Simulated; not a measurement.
System: cubic perovskite RbZnF3. Method: PBE0 (plane waves, PAW).

Input:

Input:
```yaml
crystal:
  lattice:
    - [4.2001266012, 0.0, 0.0]
    - [0.0, 4.2001266012, 0.0]
    - [0.0, 0.0, 4.2001266012]
  atoms:
    - { symbol: Rb, position: [0.0, 0.0, 0.0] }
    - { symbol: Zn, position: [0.5, 0.5, 0.5] }
    - { symbol: F, position: [0.5, 0.0, 0.5] }
    - { symbol: F, position: [0.0, 0.5, 0.5] }
    - { symbol: F, position: [0.5, 0.5, 0.0] }
basis:
  ecutwfc: 460
  ecutrho_ratio: 4
  xc_grid: 2
kpoints:
  mp_grid: { grid: [6, 6, 6] }
hamiltonian:
  xc: pbe0
  dispersion: none
  pseudopotentials: { kind: paw }
scf:
  occupations: { method: fermi_dirac, width: 0.01 }
  convergence: { dr2_threshold: 0.0000000005 }
output:
  forces: true
  stress: true
  eigenvalues: true
```

### Question
How many irreducible k-points, plane waves at Γ does the program set up, and what pressure does the run end with?

### Answer
20 irreducible k-points, 1647 plane waves at Γ; P = -3.18 GPa, so the cell is stretched and would shrink at this level.

Excerpt of the program's output:

```
WARN output.stress: scf.exx.energy_threshold = 1e-6 eV is looser than the 5e-8 eV advised for a stress under a hybrid functional (1e-8 eV for each atom of the …
Crystal: 5 atoms, lattice volume = 74.095 Å³
Basis set: ecut = 460 eV, 1647 PW (Γ), exchange–correlation on 60×60×60 points (8 copies of the dense FFT grid, shifted against one another)
Bands: 26, of which v1, the nominal top of the filled ones, is band 21 counted from 1 (20 counted from 0)
Symmetry: 48 space group operations
Space group: Pm-3m (ITA 221), of the structure as read, at distance tolerance 4.2e-5 Å
k-points: 20 of 216
Functional: x = pbe(κ = 0.804, μ = 0.2195149727645171), c = pbe(β = 0.06672455060314922), warm-up for x = 0.75 pbe(κ = 0.804, μ = 0.2195149727645171) + 0.25 exact, c = pbe(β = 0.06672455060314922)
SCF iter   1: F=—  HF=-9015.767134 eV  |F-HF|=—  |Δ(HF+E_count)|=         —  Δρ=1.41e-3  dr2=8.97e-4
SCF iter   2: F=-9015.767098 eV  HF=-9015.767100 eV  |F-HF|=1.58e-6  |Δ(HF+E_count)|=   3.43e-5  Δρ=5.31e-4  dr2=6.42e-5
Crystal: 5 atoms, lattice volume = 74.095 Å³
Initial density: handed on by an earlier stage of this run
Functional: x = 0.75 pbe(κ = 0.804, μ = 0.2195149727645171) + 0.25 exact, c = pbe(β = 0.06672455060314922)
  ...
Crystal: 5 atoms, lattice volume = 74.095 Å³
SCF iter   5: F=—  HF=-9018.120233 eV  |F-HF|=—  |Δ(HF+E_count)|=   2.35e-8  Δρ=2.63e-6  dr2=2.83e-9
SCF iter   6: F=-9018.120233 eV  HF=-9018.120233 eV  |F-HF|=2.91e-11  |Δ(HF+E_count)|=  9.06e-10  Δρ=3.20e-7  dr2=1.08e-10
SCF 3 converged in 6 iterations: F = -9018.120233 eV  dr2 = 1.08e-10
Free energy (F): -9018.120233 eV
Internal energy: -9018.120233 eV  (E = F + TS)
E sigma→0 (E₀):  -9018.120233 eV
Fermi energy:    4.807531 eV
--- Forces (eV/Å), atoms counted from 1 ---
  atom   1  Rb    -0.00000000     0.00000000    -0.00000000
  atom   2  Zn     0.00000000    -0.00000000    -0.00000000
  atom   3  F      0.00000000    -0.00000000    -0.00000000
  atom   4  F      0.00000000     0.00000000     0.00000000
  atom   5  F      0.00000000     0.00000000     0.00000000
--- Stress (GPa, compression-positive) ---
       -3.179650       0.000000      -0.000000
       -0.000000      -3.179650       0.000000
        0.000000       0.000000      -3.179650
  P = ⅓ Tr σ = -3.1797 GPa (-31.797 kbar)
```

The cell is one volume of an energy–volume scan, off the minimum.

The PAW data were made under PBE.

Note: this is a single point on a fixed cubic cell, and no distorted structure was tried, so a distorted one may lie lower. Note: the volume lies 6 % above that of the published cell.

The result took about 2.8 core-minutes (a rough figure).

The program is an electronic-structure code.
